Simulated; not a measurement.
**CaSe: pressure series**

Consider CaSe in the rock salt structure (space group Fm-3m, No. 225; a = 5.869 Å).

Cell and atoms are relaxed at each pressure.

Calculations: unnamed code, PBEsol, PAW, cutoff 420 eV, no spin-orbit coupling.

Notes on the quantities. hole mass: degenerate bands, along [100].

```json
[
 {"case": "base", "shortest interatomic distance": "293.4 pm", "electron mass": "1.4 mₑ along k, 0.27 mₑ across (at X)", "band gap": "1.88 eV", "hole mass": "0.17, 0.91, 0.91 mₑ (at Γ)", "smallest direct gap": "2.85 eV"},
 {"case": "pressure −2 GPa", "shortest interatomic distance": "297.6 pm", "electron mass": "1.4 mₑ along k, 0.28 mₑ across (at X)", "band gap": "1.98 eV", "hole mass": "0.17, 0.95, 0.95 mₑ (at Γ)", "smallest direct gap": "2.91 eV"},
 {"case": "pressure −1 GPa", "shortest interatomic distance": "295.4 pm", "electron mass": "1.4 mₑ along k, 0.28 mₑ across (at X)", "band gap": "1.93 eV", "hole mass": "0.17, 0.93, 0.93 mₑ (at Γ)", "smallest direct gap": "2.88 eV"},
 {"case": "pressure 0.3 GPa", "shortest interatomic distance": "292.9 pm", "electron mass": "1.4 mₑ along k, 0.27 mₑ across (at X)", "band gap": "1.86 eV", "hole mass": "0.17, 0.90, 0.90 mₑ (at Γ)", "smallest direct gap": "2.84 eV"},
 {"case": "pressure 0.7 GPa", "shortest interatomic distance": "292.1 pm", "electron mass": "1.4 mₑ along k, 0.27 mₑ across (at X)", "band gap": "1.84 eV", "hole mass": "0.17, 0.89, 0.89 mₑ (at Γ)", "smallest direct gap": "2.83 eV"},
 {"case": "pressure 1.5 GPa", "shortest interatomic distance": "290.8 pm", "electron mass": "1.4 mₑ along k, 0.26 mₑ across (at X)", "band gap": "1.81 eV", "hole mass": "0.17, 0.88, 0.88 mₑ (at Γ)", "smallest direct gap": "2.80 eV"},
 {"case": "pressure 3 GPa", "shortest interatomic distance": "288.4 pm", "electron mass": "1.4 mₑ along k, 0.25 mₑ across (at X)", "band gap": "1.73 eV", "hole mass": "0.17, 0.85, 0.85 mₑ (at Γ)", "smallest direct gap": "2.75 eV"},
 {"case": "pressure 5 GPa", "shortest interatomic distance": "285.6 pm", "electron mass": "1.4 mₑ along k, 0.25 mₑ across (at X)", "band gap": "1.64 eV", "hole mass": "0.16, 0.82, 0.82 mₑ (at Γ)", "smallest direct gap": "2.69 eV"},
 {"case": "pressure 7.5 GPa", "shortest interatomic distance": "282.5 pm", "electron mass": "1.4 mₑ along k, 0.24 mₑ across (at X)", "band gap": "1.54 eV", "hole mass": "0.16, 0.78, 0.78 mₑ (at Γ)", "smallest direct gap": "2.61 eV"},
 {"case": "pressure 10 GPa", "shortest interatomic distance": "279.7 pm", "electron mass": "1.3 mₑ along k, 0.23 mₑ across (at X)", "band gap": "1.43 eV", "hole mass": "0.16, 0.75, 0.75 mₑ (at Γ)", "smallest direct gap": "2.54 eV"}
]
```

Load acts through the strain it causes; cell and atoms are relaxed under it. Effective masses come from finite differences of ±0.01 Å⁻¹. Along k means along the line from Γ to the band edge. No phonon test of stability was made. Competing high-pressure phases were not computed.
